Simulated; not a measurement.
Convergence study of the k-point mesh for MgO (I4mm, 2 atoms in the cell)

```
MgO
1.0
    0.00000     2.09869     2.09869
    2.09869     0.00000     2.09869
    2.09869     2.09869     0.00000
Mg O
1 1
Direct
  0.01191   0.01191   0.98809
  0.50000   0.50000   0.50000
```

Method: PBE (plane waves, PAW).

Base settings: basis.ecutwfc = 420 eV; kpoints.mp_grid.grid = 10 10 10; hamiltonian.xc = pbe; hamiltonian.pseudopotentials = {kind: paw} (the program's default PAW files); scf.occupations.method = fermi_dirac; scf.occupations.width = 0.02 eV.

The second cell is the first with its lattice scaled by 0.98.

Only quantities that move along the ladder and can be compared are tabulated.

The count of work is k-points × plane waves × bands × iterations; it is no time. 

The starting cell has typed, rounded lattice constants, without a prior relaxation at this level. Its lattice was rescaled by up to half a per cent. One atom was moved a little off its site on purpose. In the base run, with a pressure of about 7 GPa the cell is away from its equilibrium volume at this level. The program's pressure includes its estimate of the finite-basis (Pulay) stress.

Steps (kpoints.mp_grid.grid): 2 2 2; 3 3 3; 4 4 4; 5 5 5; 6 6 6; 7 7 7; 8 8 8; 9 9 9; 10 10 10; 12 12 12; 13 13 13; 14 14 14; 16 16 16; 17 17 17; 19 19 19; 21 21 21; 24 24 24; 26 26 26; 29 29 29.

Task: What is the coarsest kpoints.mp_grid.grid that holds the forces within 0.01 eV/Å of the last step, with all finer ones?

Result: 3 3 3, at 0.0033 of the last step's count of work; the step before is off by 0.046 eV/Å.

Task: What is the coarsest kpoints.mp_grid.grid that holds the free energy within 5 meV/atom of the last step, with all finer ones?

Result: 5 5 5, at 0.010 of the last step's count of work; the step before is off by 6.2 meV/atom.

```csv
kpoints.mp_grid.grid,free energy less the last step's (meV/atom),energy of the compressed cell less the first (meV/atom),pressure (GPa),largest difference of a force vector from the last step's (eV/Å),gap on the mesh (eV),count of work / last
2 2 2,435.93,58.92,11.38,0.046,4.602,0.0022
3 3 3,45.75,43.48,7.17,0.007,4.803,0.0033
4 4 4,6.23,42.22,6.75,0.001,4.837,0.0072
5 5 5,1.06,42.13,6.70,0.000,4.843,0.010
6 6 6,0.10,42.24,6.72,0.000,4.844,0.017
7 7 7,0.10,42.22,6.72,0.000,4.845,0.022
8 8 8,-0.01,42.29,6.73,0.000,4.845,0.033
9 9 9,0.00,42.26,6.73,0.000,4.845,0.042
10 10 10,0.01,42.18,6.73,0.000,4.845,0.057
12 12 12,-0.04,42.26,6.73,0.000,4.845,0.091
13 13 13,-0.01,42.23,6.73,0.000,4.845,0.11
14 14 14,-0.01,42.24,6.73,0.000,4.845,0.14
16 16 16,0.00,42.24,6.73,0.000,4.845,0.19
17 17 17,0.00,42.23,6.73,0.000,4.845,0.23
19 19 19,0.00,42.23,6.73,0.000,4.845,0.31
21 21 21,0.00,42.24,6.73,0.000,4.845,0.40
24 24 24,0.00,42.23,6.73,0.000,4.845,0.59
26 26 26,0.00,42.23,6.73,0.000,4.845,0.74
29 29 29,0.00,42.23,6.73,0.000,4.845,1.0
```

The energy difference between the two cells stays within 1 meV/atom of the last step's from 4 4 4 on, the total only from 6 6 6 on: much of the error is common to both cells and cancels.

Keys are those of the program.
